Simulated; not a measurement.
Band offsets of BaHfO3 less SrZrO3 at a (001) junction, both in the cubic perovskite type (SrZrO3 held in this type, which need not be the stable form; untilted, as the cell's symmetry holds it, where a distortion can lie lower; ending in P4mm with a mean c/a of 0.99, so no longer cubic) on the lattice of BaHfO3, plain interfaces, from a 4/4 superlattice relaxed at PBE. Every level ran on that geometry; hybrids on coarser meshes.

Levels used, each named beside its values: PBE (plane waves to 420 eV, PAW); HSE06 (plane waves to 420 eV, PAW). Geometries and values that name no level are of the first. Spin–orbit coupling is left out; PBE gaps are too small against experiment. Its k-point mesh 6×6×1, Fermi–Dirac width 0.01 eV. HSE06 ran on meshes of its own (5×5×5, 4×4×1); its edges and gaps are taken over the mesh and over extra points off it, mostly where PBE has its edges.

```csv
level,valence offset (eV),conduction offset (eV),alignment
PBE,-0.16,–,–
"HSE06 edges, PBE line-up",[?],[?],[?]
HSE06,[?],[?],–
```

Complete the blanks.


- HSE06 edges, PBE line-up, valence offset (eV): -0.19
- HSE06 edges, PBE line-up, conduction offset (eV): +0.20
- HSE06 edges, PBE line-up, alignment: type I
- HSE06, valence offset (eV): -0.19
- HSE06, conduction offset (eV): +0.19

Against the last row, PBE's valence offset differs by +0.03 eV (PBE less that row).
